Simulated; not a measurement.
ZnS under load (space group I-4m2), r2SCAN with spin-orbit coupling, rigid bands run with an electronic-structure code. Condition of this run: biaxial stress in (001) of -2 GPa (compression positive) (the target of the relaxation). Band gap 2.59 eV, N_c = 2.26e18 cm⁻³ and N_v = 1.35e19 cm⁻³ at 300 K, conductivity masses along z (a = (0.00, 2.74, 2.60) Å; b = (2.74, 0.00, 2.60) Å; c = (2.74, 2.74, 0.00) Å) of 0.206 mₑ (electrons) and 0.504 mₑ (holes). Take k_BT = 0.02585 eV.

Find the intrinsic carrier density and the intrinsic Fermi level.

n_i = √(N_c N_v) exp(−E_g/2k_BT) = 5.52e18 × exp(−50.09) = 9.7e-4 cm⁻³. The level lies (k_BT/2) ln(N_v/N_c) = 23 meV from mid-gap (positive towards the conduction band). Each 0.1 eV added to the gap lowers n_i by a factor of 6.9.

What thermal injection velocity √(2k_BT/πm) limits a ballistic channel along the direction named?

1.19e7 cm/s for electrons and 7.58e6 cm/s for holes, a ratio of √(m_h/m_e) = 1.56, for dilute carriers.

A film of it is 5 nm thick, with its normal along the direction named. Estimate the confinement energies in an infinite well.

ħ²π²/(2m t²) = 0.376 eV·nm²/(m/mₑ × t²) gives 73.0 meV for electrons and 29.8 meV for holes, so the gap would widen to about 2.69 eV. Finite barriers and nonparabolic bands lower this, and with several valleys or bands the lowest level is set by each one's own edge energy (the strain splits the valence bands here) and own mass along the normal, not by this average.

Rigid bands with the computed gap; masses take one relaxation time for all states. Geometry: cell and atoms relaxed with PBEsol.
